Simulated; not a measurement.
A computed series for CdSiP2: response to strain

Base system: CdSiP$_{2}$ in the chalcopyrite structure (space group I-42d, No. 122; a = 5.7240 Å, c = 10.5822 Å). Axes: x, y, z lie along a, b, c of the conventional cell.

Strains are applied to the cell and any free atomic positions relax; under stress the whole cell relaxes.

The values are results of plane-wave PAW DFT at the PBE level (unnamed code 420 eV), no spin-orbit coupling, earlier PAW set, not measurements.

Notes on the quantities. energy relative to the base: free energy F.

```json
[
 {"change": "base", "energy relative to the base": "0 meV/atom", "shortest interatomic distance": "2.273 Å", "band gap": "1.42 eV", "electron mass": "0.70 mₑ along c, 0.28 mₑ across (at Γ)", "space group": "I-42d (No. 122)"},
 {"change": "uniaxial strain ε_xx = +0.75 %", "energy relative to the base": "+0.4 meV/atom", "shortest interatomic distance": "2.277 Å", "band gap": "1.42 eV", "electron mass": "0.70 mₑ along z, 0.29 mₑ across (at Γ)", "space group": "I2_12_12_1 (No. 24)"},
 {"change": "uniaxial stress, 0.5 GPa compression along z", "energy relative to the base": "+0.3 meV/atom", "shortest interatomic distance": "2.270 Å", "band gap": "1.36 eV", "electron mass": "–", "space group": "I-42d (No. 122)"},
 {"change": "tensor shear ε_yz = +1.20 %", "energy relative to the base": "+2.1 meV/atom", "shortest interatomic distance": "2.265 Å", "band gap": "1.39 eV", "electron mass": "0.69 mₑ along z, 0.28 mₑ across (at Γ)", "space group": "C2 (No. 5)"},
 {"change": "uniaxial stress, 2 GPa tension along z", "energy relative to the base": "+4.1 meV/atom", "shortest interatomic distance": "2.283 Å", "band gap": "1.66 eV", "electron mass": "0.73 mₑ along z, 0.28 mₑ across (at Γ)", "space group": "I-42d (No. 122)"},
 {"change": "uniaxial stress, 1 GPa tension along z", "energy relative to the base": "+1.1 meV/atom", "shortest interatomic distance": "2.278 Å", "band gap": "1.54 eV", "electron mass": "0.70 mₑ along z, 0.28 mₑ across (at Γ)", "space group": "I-42d (No. 122)"}
]
```

Effective masses come from finite differences of ±0.01 Å⁻¹. Beyond what the load breaks, stability against distortions was not tested.
